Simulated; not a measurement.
## Step by step: energy of the reaction between neutral defects in CaO (rock salt, Fm-3m)

Consider the energy of the reaction between neutral defects in CaO (rock salt, Fm-3m). Reaction: 64 CaO (rock salt) → cell A + cell B. A negative value means that the right-hand side lies lower.

A: a supercell of 64 sites of CaO (rock salt, Fm-3m) with O off the lattice sites (4 Ca at 2.08–2.26 Å and 3 O at 2.24 Å); spin state with PBE: parallel moments, net moment 2.0 μB a cell. The extra O sits near the centre of a small cube of Ca and O, without an O–O bond. This is a metastable form: a neutral O interstitial in such oxides lies lower as a peroxide-like O–O pair sharing one O site, so the reaction energy below is higher than that for the most stable defects.

B: a supercell of 64 sites of CaO (rock salt, Fm-3m) with one empty O site amid 6 Ca; spin state with PBE: run without spin.

Method: PAW, neutral cells at 0 K with nuclei at rest, on structures from PBE. The program runs with its default PAW set. Other levels take these structures. The lattices are those relaxed with PBE, so at other levels the solids can be strained, which adds to the spread. Larger cells are relaxed from a start prepared with the learned potential CHGNet, on a coarser mesh till forces fall under 0.03 eV/Å, which some starts already meet. A dispersion term (D3(BJ), or D4 for r2SCAN) was computed beside these levels and is taken off wherever the name lacks it. The PAW files were made for PBE and serve at the other functionals too. Space groups of crystals are read within 0.01 Å. Spin states are those reached from the starting moments, not proven ground states. Cell B has symmetry Pm-3m within 0.02 Å and got no random move, so less symmetric positions, which may lie lower, weren't tried.

Total energies of the cells in eV, at zero smearing width. They compare only within one column; the weights balance every element.

```tsv
cell	atoms	weight	PBE	LDA
A: CaO:O_i	65	+1	-76969.11578	-75160.74787
B: CaO:V_O	63	+1	-75835.48320	-74051.08318
CaO (rock salt)	64	−2	-76407.13088	-74610.58143
```

PBE: (-76969.11578) + (-75835.48320) − 2 × (-76407.13088) = 9.663 eV.

LDA: (-75160.74787) + (-74051.08318) − 2 × (-74610.58143) = 9.332 eV.

What follows from the PBE value: Per mole of the reaction as written, 9.663 eV × 96.485 = 932.3 kJ.
